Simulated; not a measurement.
Effect of electrons 5.0×10^21 cm⁻³ on PbTiO3

Take PbTiO3 in the cubic perovskite structure (space group Pm-3m, No. 221; a = 3.935 Å) as the base.

Modification: 0.305 electrons added to each cell, a density of 5.0×10^21 cm⁻³, with a uniform compensating background at fixed cell and a 300 K Fermi–Dirac width.

Computed with plane-wave PAW DFT at the r2SCAN level (unnamed code 500 eV), no SOC. Settings: 12×12×12 k-points, 0.0259 eV Fermi–Dirac smearing.

- Gap between the host's bands: 2.45 eV (base 1.92 eV)
- Gap character: indirect, X → Γ (base indirect, X → Γ)
- Valley order (the lowest conduction-band minima on the path, energy above the VBM, named in the base's zone): Γ 2.45 eV; a point along ⟨111⟩, about 0.7 Å⁻¹ from Γ 3.27 eV (base Γ 1.92 eV)
- Fermi level relative to the doped band's edge (positive inside the band; to 0.05 eV): +0.25 eV

Final structure:

```yaml
crystal:
  lattice:
    - [3.93504, 0.00000, 0.00000]
    - [0.00000, 3.93504, 0.00000]
    - [0.00000, 0.00000, 3.93504]
  atoms:
    - { symbol: Pb, position: [0.00000, 0.00000, 0.00000] }
    - { symbol: Ti, position: [0.50000, 0.50000, 0.50000] }
    - { symbol: O, position: [0.00000, 0.50000, 0.50000] }
    - { symbol: O, position: [0.50000, 0.50000, 0.00000] }
    - { symbol: O, position: [0.50000, 0.00000, 0.50000] }
```
Cell charge -0.304662.

Carriers are added with a uniform compensating background; total energy and stress of such cells depend on the potential's zero and are not compared; many-body gap narrowing is missing at this level. With Pb present, leaving out spin-orbit coupling can change the band edges. Stability against distortions was not tested. All final runs are without spin polarisation. Many cubic perovskites are stable only at high temperature; tilts and polar distortions were not tested. This is not the structure that PbTiO3 has at room temperature and ambient pressure.
